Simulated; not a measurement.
(MgS)6/(MgSe)2 wurtzite (10-10) superlattice on MgS (MgS and MgSe held in this type, which need not be the stable form), space group Pmc2_1.

```
CELL_PARAMETERS angstrom
      4.05449     0.00000     0.00000
      0.00000     6.49278     0.00000
      0.00000     0.00000    28.83260
ATOMIC_POSITIONS crystal
  Mg 0.00000 0.00139 0.00255
  S  0.00000 0.38100 0.00021
  Mg 0.50000 0.50029 0.04105
  S  0.50000 0.88053 0.04260
  Mg 0.50000 0.00023 0.12359
  S  0.50000 0.38114 0.12246
  Mg 0.00000 0.49974 0.16328
  S  0.00000 0.88067 0.16401
  Mg 0.00000 0.99984 0.24511
  S  0.00000 0.38073 0.24454
  Mg 0.50000 0.49970 0.28521
  S  0.50000 0.88059 0.28566
  Mg 0.50000 0.99970 0.36684
  S  0.50000 0.38059 0.36639
  Mg 0.00000 0.49984 0.40694
  S  0.00000 0.88073 0.40750
  Mg 0.00000 0.99974 0.48877
  S  0.00000 0.38067 0.48804
  Mg 0.50000 0.50023 0.52846
  S  0.50000 0.88114 0.52959
  Mg 0.50000 0.00029 0.61100
  S  0.50000 0.38053 0.60944
  Mg 0.00000 0.50139 0.64950
  S  0.00000 0.88100 0.65184
  Mg 0.00000 0.98249 0.73445
  Se 0.00000 0.37773 0.73430
  Mg 0.50000 0.48375 0.78253
  Se 0.50000 0.87820 0.78325
  Mg 0.50000 0.98375 0.86952
  Se 0.50000 0.37820 0.86880
  Mg 0.00000 0.48249 0.91760
  Se 0.00000 0.87773 0.91775
```

Level of theory: PBE (plane waves to 420 eV, PAW). Spin–orbit coupling is left out; PBE gaps are too small against experiment. Its k-point mesh 6×4×1, Fermi–Dirac width 0.01 eV.

### Question
List the levels next to the gap at Γ of this cell's own (folded) zone, from the top of the valence band (the table ends after a fixed count of bands, which can cut a degenerate set).

### Answer
| band | E − E_v (eV) |
|---|---|
| v4 | -0.494 |
| v3 | -0.078 |
| v2 | -0.031 |
| v1 | 0.000 |
| c1 | 2.710 |
| c2 | 3.313 |
| c3 | 3.341 |
| c4 | 3.838 |
